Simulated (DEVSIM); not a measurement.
# abrupt GaP n-p junction

Structure: abrupt GaP n-p junction, at 300 K.

| layer (left to right) | material | thickness (μm) | Nd (cm⁻³) | Na (cm⁻³) | τn (s) | τp (s) |
|---|---|---|---|---|---|---|
| 1 | GaP | 0.520 | 1.8e15 | - | 1.3e-7 | 1.3e-7 |
| 2 | GaP | 0.930 | - | 1.9e16 | 1.3e-7 | 1.3e-7 |

Left contact: ohmic. Right contact: ohmic. Voltage is applied to the left contact. Recombination: SRH at mid-gap, Auger. Mobility is μmin + (μ − μmin)/(1 + (N/Nref)^α).

This is a model device: material constants are rounded textbook-type values typed into the input, and sizes, dopings and lifetimes were drawn at random. Values at 300 K.

```tsv
parameter	GaP
gap (eV)	2.26
affinity (eV)	3.8
permittivity	11.1
Nc (cm⁻³)	1.8e19
Nv (cm⁻³)	1.9e19
μn (cm²/Vs)	250
μp (cm²/Vs)	150
μn,min	10
μp,min	10
Nref,n	4.4e18
Nref,p	1e18
αn	0.8
αp	0.85
Cn (cm⁶/s)	1e-30
Cp (cm⁶/s)	1e-30
```

Simulated with DEVSIM: 1D drift-diffusion, Boltzmann statistics, complete ionisation; no tunnelling, impact ionisation, image-force lowering or self-heating.

Potential step across the device at zero bias: 1.843 V
Largest field in the device at zero bias: 38000 V/cm
Dark forward voltage at 1 A/cm²: 1.687 V
Dark forward voltage at 100 A/cm²: 1.858 V

Dark forward current:

(V (V), J (A/cm²)): (-0.50, -6.2e-14); (-0.80, -2.6e-11); (-0.90, -1.9e-10); (-1.05, -4.2e-9); (-1.15, -3.7e-8); (-1.30, -2.0e-6); (-1.40, -5.2e-5); (-1.55, -0.0090); (-1.65, -0.29); (-1.80, -30); (-1.90, -200); (-2.05, -860); (-2.15, -1400); (-2.30, -2200)
